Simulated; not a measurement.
The reference is MgB2 (space group P6/mmm, No. 191; a = 3.075 Å, c = 3.525 Å; relaxed with 0.1 eV smearing). Axes: x lies along a and z along c of the hexagonal cell.

Level of theory: DFT with PBE, PAW potentials and a 420 eV plane-wave cutoff, no SOC.

Before the change:

| Item | Result |
|---|---|
| Pressure | 0.0 GPa |

One thing is altered: the cell is stretched by 1.50 % along x with no lateral relaxation, atoms relaxed at fixed cell.

Question: Predict the new pressure.

Answer: The pressure (mean of the normal stresses, compression positive) goes from zero to -2.5 GPa.

Question: Estimate the effect on the energy relative to the base.

Answer: The energy goes up by 2.8 meV/atom.

The cells carry an imposed strain or load. No phonon test of stability was made. The final runs are not spin-polarised.
